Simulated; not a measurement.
Subject: the energy of the free K(110) sheet (cell A) over K (bcc, Im-3m). Reaction: 2 K (bcc) → cell A. A negative value means that the right-hand side lies lower. The value is per atom of the right-hand side.

Cell A: a sheet of composition K2 laid out as a (110) plane of K (bcc, Im-3m), 2 atoms, oblique cell of 5.29 × 4.58 Å (19.8 Å²), symmetry Cmme, 3.7 Å thick under 16 Å of vacuum, in-plane vectors held at the crystal's; planes from bottom to top: K × 2; all atoms within 0.5 Å of the crystal's sites, so no reconstruction; a model cell; spin state with PBE: run without spin, k-point mesh 11×12×1.
```
K
1.0
    5.28884     0.00000     0.00000
    2.64442     3.73977     0.00000
    0.00000     0.00000    19.73977
K
2
Direct
  0.50000   0.00000   0.40730
  0.00000   0.00000   0.59270
```

Reference: K (bcc, Im-3m), 1 atom in the cell, a perfect crystal on lattice vectors that match the other cells', k-point mesh 11×12×12 on the run's own vectors.

All numbers come from an electronic-structure code, plane waves with PAW, the program's default PAW set, cutoff 420 eV, 500 eV for r2SCAN. The structures are at rest with PBE, within the held lattices; other levels are single points on them. Neutral cells; Fermi-Dirac smearing of at most 0.10 eV in the solids, energies taken to zero width. The lattices are those relaxed with PBE or held as stated, so at other levels the solids can be strained, which adds to the spread. A dispersion term (D3(BJ), or D4 for r2SCAN) was computed beside these levels and is taken off wherever the name lacks it. No zero-point or thermal terms. Cell A has symmetry Cmme and got no random move, so less symmetric positions, which may lie lower, weren't tried.

**Question.** Estimate the value that r2SCAN returns for this input.

**Answer.** 145 meV/atom, for 2 K (bcc) → cell A.

**Question.** What do the other levels give, and how wide is the spread?

**Answer.** 
```json
[
 {"Method": "PBE", "value (meV/atom)": "129", "less r2SCAN": "-16"}
]
```

The levels span 16 meV/atom, from PBE (129) to r2SCAN (145).
